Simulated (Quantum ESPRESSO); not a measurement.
A self-consistent single point of SrP2Ru2 (P1, 5 atoms in the cell) with Quantum ESPRESSO.

Method: PBEsol, GBRV 1.5 ultrasoft (PBESOL) pseudopotentials (plane waves; Quantum ESPRESSO 7.5).

The change in words: atoms moved at random. Reference geometry:
```xyz
5
Lattice="-2.0153 2.0153 5.6923 2.0153 -2.0153 5.6923 2.0153 2.0153 -5.6923" Properties=species:S:1:pos:R:3 pbc="T T T"
Sr     0.0000     0.0000     0.0000
P      0.0000     0.0000     7.4086
P      0.0000     0.0000     3.9759
Ru     2.0153     0.0000     2.8461
Ru     0.0000     2.0153     2.8461
```

Reference input (self-consistent single point, DFT, PBEsol, plane waves, GBRV 1.5 ultrasoft (PBESOL) pseudopotentials): ecutwfc = 40 Ry; ecutrho = 320 Ry; occupations = smearing; smearing = gauss; degauss = 0.0073499 Ry; potentials = {Sr: sr_pbesol_v1.uspp.F.UPF, P: p_pbesol_v1.5.uspp.F.UPF, Ru: ru_pbesol_v1.2.uspp.F.UPF}; K_POINTS = automatic 7 7 7 0 0 0; conv_thr = 1e-10 Ry; mixing_beta = 0.7. This run's input differs from it in these lines:

```diff
@@ -28,7 +28,7 @@
 ATOMIC_POSITIONS angstrom
-Sr    0.0000000000    0.0000000000    0.0000000000
-P     0.0000000000    0.0000000000    7.4086032504
-P     0.0000000000    0.0000000000    3.9759367496
-Ru    2.0152900000    0.0000000000    2.8461350000
-Ru    0.0000000000    2.0152900000    2.8461350000
+Sr    0.0002095902    0.0045585860   -0.0080602543
+P    -0.0061647721    0.0369906479    7.3577883561
+P     0.0013764431   -0.0193286464    3.9533555145
+Ru    1.9832307667   -0.0408781424    2.8908876267
+Ru    0.0366359569    2.0339495701    2.8828330647
 K_POINTS automatic
```

Log, with long lists cut:

```
     Self-consistent Calculation

     iteration #  1     ecut=    40.00 Ry     beta= 0.70

---- Real-time Memory Report at c_bands before calling an iterative solver
           299 MiB given to the printing process from OS
           276 MiB allocation reported by mallinfo(arena+hblkhd)
------------------

     negative rho (up, down):  2.097E-01 0.000E+00

     total energy              =    -489.10741093 Ry
     estimated scf accuracy    <       1.67698008 Ry

     iteration #  2     ecut=    40.00 Ry     beta= 0.70

---- Real-time Memory Report at c_bands before calling an iterative solver
   [... lines left out ...]
           494 MiB given to the printing process from OS
           304 MiB allocation reported by mallinfo(arena+hblkhd)
------------------

     negative rho (up, down):  2.126E-01 0.000E+00

     total energy              =    -489.84961898 Ry
     estimated scf accuracy    <          4.7E-09 Ry

     iteration # 13     ecut=    40.00 Ry     beta= 0.70

---- Real-time Memory Report at c_bands before calling an iterative solver
           495 MiB given to the printing process from OS
           304 MiB allocation reported by mallinfo(arena+hblkhd)
------------------

     negative rho (up, down):  2.126E-01 0.000E+00
     End of self-consistent calculation

     the Fermi energy is    13.3289 ev

!    total energy              =    -489.84961898 Ry
     estimated scf accuracy    <          9.2E-11 Ry
     smearing contrib. (-TS)   =      -0.00067941 Ry
     internal energy E=F+TS    =    -489.84893957 Ry

     convergence has been achieved in  13 iterations

     negative rho (up, down):  2.126E-01 0.000E+00

     Forces acting on atoms (cartesian axes, Ry/au):

     atom    1 type  1   force =    -0.00001976   -0.00015732    0.00513760
     atom    2 type  2   force =     0.01192319   -0.02535851    0.02831353
     atom    3 type  2   force =    -0.01371087    0.01805349    0.02670282
     atom    4 type  3   force =     0.03833128    0.04296448   -0.03024937
     atom    5 type  3   force =    -0.03652385   -0.03550215   -0.02990458

     Total force =     0.102758     Total SCF correction =     0.000068

     negative rho (up, down):  2.126E-01 0.000E+00
          total   stress  (Ry/bohr**3)                   (kbar)     P=      -25.99
  -0.00015990   0.00001899  -0.00008207          -23.52        2.79      -12.07
   0.00001899  -0.00015586   0.00013678            2.79      -22.93       20.12
  -0.00008207   0.00013678  -0.00021419          -12.07       20.12      -31.51

   JOB DONE.
```

The run converged in 13 iterations. Against the reference run the free energy rises by 28.6 meV/atom, the pressure stays near -2.60 GPa while the zz stress (positive for compression) goes from -2.81 to -3.15 GPa and the largest force goes from 0.075 to 1.672 eV/Å.

The starting cell comes from a database of computed structures (which also holds hypothetical and non-ambient phases and stackings), without a prior relaxation at this level. For this run, on top of that: atoms moved at random. Spin polarisation is off. Forces in this geometry exceed 1 eV/Å.

Cost on one core of a shared machine: roughly 6 min.
